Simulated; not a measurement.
hcp Ti (1 0 0) on germanium (0 0 1), 2 Sn added to 5 surface sites at each interface (film strained to the substrate, faces as cut)

A periodic stack without vacuum, hcp Ti (1 0 0) on germanium (0 0 1), 2 Sn added to 5 surface sites at each interface (film strained to the substrate, faces as cut): substrate slab Ge60, film Ti48Sn4, surface cells [[0, -1], [5, 1]] and [[2, 0], [3, 3]], film strained by -2.0 and +3.2 %, faces Ge/Ge and Ti/Ti as cut (like faces can put a slab off its formula).

The start was prepared with a machine-learned potential, and the result is one local minimum, with the in-plane cell held and forces under 0.04 eV/Å; the film can end far from its bulk form.

Calculation: PBE (plane waves to 420 eV, PAW). No spin–orbit coupling; the runs are not spin-polarised. Its k-point mesh 5×2×1, Fermi–Dirac width 0.05 eV.

- interface area = 82.9 Å²
- period = 28.07 Å
- gaps between the outermost planes at the two interfaces = -1.70 and -1.74 Å
- Ge–Ti contacts across the interfaces within 1.22 times the sum of covalent radii = 69, mean 2.76 Å
- Ge–Sn contacts across the interfaces within 1.22 times the sum of covalent radii = 9, mean 2.89 Å

```xyz
112
Lattice="5.7581 0.0018 -0.1501 8.6449 14.3954 0.2351 1.4191 1.5367 28.1089" Properties=species:S:1:pos:R:3 pbc="T T T"
Ge    14.5634    14.7845     1.3926
Ge     2.0505     2.3539     1.4421
Ge     5.6875     5.8993     0.9016
Ge     8.3604     8.6832     1.3047
Ge    11.5234    11.9318     1.2704
Ge    -0.5901     3.7075    -0.3817
Ge     2.3586     3.8073    -0.6177
Ge     8.1573     7.9643    -1.1014
Ge     9.5591    10.6029     0.3069
Ge    11.3134    14.3154    -1.9962
Ge    11.3404    14.3227     4.3329
Ge     5.4648     2.9084     4.0294
Ge     8.4162     5.6806     3.9870
Ge     5.4731     8.5332     4.1539
Ge     8.4048    11.4214     4.1966
Ge     4.0735     1.3862     2.5948
Ge     6.8618     4.3578     2.5308
Ge     9.8823     7.0452     2.4767
Ge     6.8350    10.0912     2.7489
Ge     9.8899    12.9553     2.8637
Ge    14.2951    14.2342     7.0245
Ge     2.6799     2.7366     7.0134
Ge     5.5794     5.6448     6.9642
Ge     8.4544     8.4966     6.9961
Ge    11.3822    11.3260     7.0355
Ge     1.2369     1.3854     5.5017
Ge     4.0595     4.2339     5.5884
Ge     7.0015     7.0985     5.5038
Ge     9.8848     9.9570     5.5625
Ge    12.8167    12.8038     5.6313
Ge    11.5136    14.1337    10.0032
Ge     5.6309     2.6122     9.7574
Ge     8.4988     5.5588     9.7245
Ge    11.4044     8.3927     9.8966
Ge     8.6065    11.2673     9.9797
Ge     4.2121     1.2106     8.2823
Ge     7.0020     4.1454     8.3404
Ge     9.9481     7.0453     8.3554
Ge     7.0762     9.8552     8.5845
Ge    10.0150    12.7532     8.5534
Ge    14.4327    14.1505    12.7946
Ge     2.7326     2.6446    12.8018
Ge     5.7420     5.1567    12.6084
Ge     8.5020     8.3256    12.8668
Ge    11.5288    11.2477    12.8887
Ge     7.2089     1.1691    11.0841
Ge     4.1188     4.0010    11.1910
Ge     7.1220     6.8525    11.3500
Ge    10.0037     9.8063    11.4450
Ge    12.9833    12.6262    11.3846
Ge    10.6793    16.2449    17.5230
Ge     4.8872     1.8811    17.2650
Ge     9.3007     5.2026    15.8729
Ge     9.5703     7.7734    16.4670
Ge     7.8221    12.5002    16.7395
Ge     4.7064     1.5725    13.9411
Ge     6.6657     3.4544    14.2987
Ge    10.0556     6.5929    13.8881
Ge     7.2879     9.8791    14.5325
Ge    10.8526    13.4585    14.0372
Ti     6.4976     4.2506    16.9444
Ti     3.4721     3.9452    18.1591
Ti     8.1605     9.7946    16.9251
Ti     5.5641     9.4128    17.2349
Ti    12.1052    14.5108    16.1722
Ti     9.1305    14.6726    15.9923
Ti     5.1146     6.3717    18.4543
Ti     7.9066     6.6398    18.0899
Ti     6.4568    11.5402    18.7484
Ti     9.2571    11.4612    18.7739
Ti     0.6152     2.1165    19.5761
Ti     3.5170     1.6399    19.6362
Ti     4.3099     4.2825    20.6036
Ti     7.0903     4.7033    19.8251
Ti     7.2369     9.1116    19.5911
Ti    10.0729     8.8910    19.3612
Ti    10.6784    13.8964    18.9891
Ti    13.6402    13.9299    19.0562
Ti     8.7560     6.8866    20.6274
Ti     5.8635     7.0101    21.0772
Ti    10.7976    11.7330    20.9588
Ti     8.0334    11.6858    21.1692
Ti     5.1058     2.0737    22.0103
Ti     2.1489     2.3285    21.9687
Ti     9.2647     5.3923    22.7385
Ti     6.3937     4.7147    22.6999
Ti    12.2674     9.7540    22.1965
Ti     9.3912     9.2935    22.0531
Ti    15.2397    14.2761    21.4207
Ti    12.3238    13.9553    21.8030
Ti     7.6770     7.4092    23.4820
Ti    10.9039     7.3404    23.5641
Ti     9.5602    11.9461    23.3595
Ti    12.3406    12.1287    24.0873
Ti     3.6442     3.0762    24.0674
Ti     6.5819     2.6112    24.5263
Ti     7.8948     5.1697    25.1603
Ti     5.1666     4.9873    25.2833
Ti    10.9293     9.8088    24.6150
Ti     8.1913     9.8246    24.6095
Ti    13.9100    14.3829    24.1556
Ti    11.0329    14.5802    24.2605
Ti     6.7694     7.6772    26.3479
Ti     9.4246     7.3510    25.6411
Ti     9.7490    12.1341    25.9398
Ti    12.5167    13.4260    26.7718
Ti     2.3440     2.9759    27.1726
Ti     5.3699     2.9368    27.6302
Sn     6.4773     7.1202    15.6862
Sn    10.5039    11.9855    16.2900
Sn    12.6121    10.6443    26.7768
Sn     9.6127    14.7793    26.8909
```
